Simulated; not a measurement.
## YOBr (P4/nmm, No. 129, 6 atoms in the cell; start mp-768906)

These are HSE06 (PAW) values and carry that method's errors.

Run with plane-wave cutoff 460 eV, 6×6×4 k mesh (along the axes of the cell as run), Fermi–Dirac smearing 0.01 eV, scalar-relativistic PAW data made under PBE.

Cell (relaxed with PBE-D3(BJ)):

```yaml
crystal:
  lattice:
    - [3.83210, 0.00000, 0.00000]
    - [0.00000, 3.83210, 0.00000]
    - [0.00000, 0.00000, 8.19453]
  atoms:
    - { symbol: Y, position: [0.00000, 0.50000, 0.13809] }
    - { symbol: Y, position: [0.50000, 0.00000, 0.86191] }
    - { symbol: Br, position: [0.00000, 0.50000, 0.66252] }
    - { symbol: Br, position: [0.50000, 0.00000, 0.33748] }
    - { symbol: O, position: [0.00000, 0.00000, 0.00000] }
    - { symbol: O, position: [0.50000, 0.50000, 0.00000] }
```

| Item | Result |
|---|---|
| band gap | 5.64 eV (on the SCF k mesh) |

Note: cell and atoms aren't relaxed at this level (largest force component 0.32 eV/Å, pressure 0.2 GPa).

Spin–orbit coupling is not included.

Computed values are for the static lattice.

Cost on a shared machine: roughly 11 core-minutes.

A start named mp-… is a Materials Project structure, which need not be a measured phase.
